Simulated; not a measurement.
Base system: SiS₂ in the 2H-MoS2 type structure (space group P6_3/mmc, No. 194; a = 3.2097 Å, c = 11.7677 Å; a hypothetical phase, not in the database extracts checked; layered, stacked along the Cartesian z axis).

(Cell as relaxed with PBE-D3(BJ).)

Levels (PAW, earlier PAW set): PBE-D3(BJ) (420 eV, scalar-relativistic without spin-orbit coupling); PBEsol-D3(BJ) (420 eV, spin-orbit coupling left out).

Each level relaxes its own structure.

| base | PBE-D3(BJ) | PBEsol-D3(BJ) |
|---|---|---|
| volume per atom | 17.50 Å³ | 16.51 Å³ |
| lattice parameter a | 6.065 bohr | 6.008 bohr |
| band gap | zero | zero |

It is then changed as follows: full substitution Si → Pb, then cell and atoms are relaxed.

```tsv
quantity	PBE-D3(BJ)	PBEsol-D3(BJ)
volume per atom	22.89 Å³	21.62 Å³
c/a ratio	2.825	2.844
```

PBE-D3(BJ)'s volume per atom lies 1.27 Å³ above PBEsol-D3(BJ)'s (5.9 %); PBE-D3(BJ)'s c/a ratio lies 0.019 below PBEsol-D3(BJ)'s. Neither level is exact; PBEsol-D3(BJ) is the comparison here, not a measurement.

Stability against distortions was not tested. As relaxed here, PbS2 is a hypothetical phase, not in the database extracts checked. The final runs are not spin-polarised. PbS2 changed shape or symmetry markedly on relaxing and may have left the parent's structure type. The zero or small gap of SiS2 can change with the level of theory.
